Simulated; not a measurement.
CdTe under load (space group Imm2), r2SCAN with spin-orbit coupling, rigid bands. Condition of this run: uniaxial stress along [110] of -2 GPa (compression positive) (the target of the relaxation). Band gap 0.75 eV, N_c = 6.48e17 cm⁻³ and N_v = 5.68e18 cm⁻³ at 300 K, conductivity masses along z (a = (0.09, 3.37, 3.15) Å; b = (3.37, 0.09, 3.15) Å; c = (3.46, 3.46, 0.00) Å) of 0.0904 mₑ (electrons) and 0.312 mₑ (holes). Take k_BT = 0.02585 eV.

Question: What thermal injection velocity √(2k_BT/πm) limits a ballistic channel along the direction named?

Answer: 1.79e7 cm/s for electrons and 9.63e6 cm/s for holes, a ratio of √(m_h/m_e) = 1.86, for dilute carriers.

Question: Find the intrinsic carrier density and the intrinsic Fermi level.

Answer: n_i = √(N_c N_v) exp(−E_g/2k_BT) = 1.92e18 × exp(−14.51) = 9.6e11 cm⁻³. The level lies (k_BT/2) ln(N_v/N_c) = 28 meV from mid-gap (positive towards the conduction band). Each 0.1 eV added to the gap lowers n_i by a factor of 6.9.

Question: What built-in voltage has an abrupt junction with N_A = 1e16 and N_D = 1e17 cm⁻³, all dopants ionised?

Answer: V_bi = E_g/e − (k_BT/e) ln(N_c N_v/(N_A N_D)) = 0.75 − 0.02585 × 8.21 = 0.54 V, for the computed gap.

Rigid bands with the computed gap; masses take one relaxation time for all states.
